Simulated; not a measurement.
Gap of wurtzite MgSe, (10-10) cell, strained to GaAs (MgSe held in this type, which need not be the stable form; held in plane at the lattice of GaAs), on one geometry relaxed at PBE.

Values marked by level come from r2SCAN (plane waves to 500 eV, PAW); HSE06 (plane waves to 420 eV, PAW). Geometries and values that name no level are of the first. Spin–orbit coupling is left out. Its k-point mesh 8×5×4, Fermi–Dirac width 0.01 eV. HSE06 ran on meshes of its own (5×3×3); its edges and gaps are taken over the mesh and over extra points off it, mostly where PBE has its edges.

```csv
level,gap (eV)
r2SCAN,?
HSE06,3.55
```

Problem. What belongs in the gaps?

Solution. 
- r2SCAN, gap (eV): 3.27
